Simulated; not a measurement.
We consider NiAs-type NiAs, described by PBEsol-D3(BJ) (PAW).

Settings: plane-wave cutoff 520 eV, 18×18×12 k mesh (along the axes of the cell as run), Fermi–Dirac smearing 0.05 eV, no spin polarisation, scalar-relativistic PAW data made under PBE.

The volume scan:

| V (Å³/atom) | E − E_lowest (meV/atom) | P (GPa) |
|---|---|---|
| 12.887 | 12.13 | 7.54 |
| 13.156 | 2.91 | 3.55 |
| 13.424 | 0.00 | 0.00 |
| 13.693 | 2.69 | -3.15 |
| 13.961 | 10.36 | -5.94 |

Problem. Estimate the bulk modulus from the pressures at 13.156 and 13.693 Å³/atom, and compare it with a fit to all energies.

Solution. B = −V dP/dV. Between V = 13.156 and 13.693 Å³/atom, dP/dV = (-3.15 − (3.55))/(13.693 − 13.156) = -12.5 GPa per Å³/atom; at the midpoint 13.425 Å³/atom this gives B ≈ 167 GPa. The third-order Birch–Murnaghan fit gives V0 = 13.424 Å³/atom, B0 = 167 GPa, B′ = 4.9, which lies within 1 % of that estimate.

Shape and atoms are relaxed at each volume.

Note: the bulk modulus comes from volumes at which shape and atoms were relaxed.

The computed numbers hold no vibrational or temperature effects.
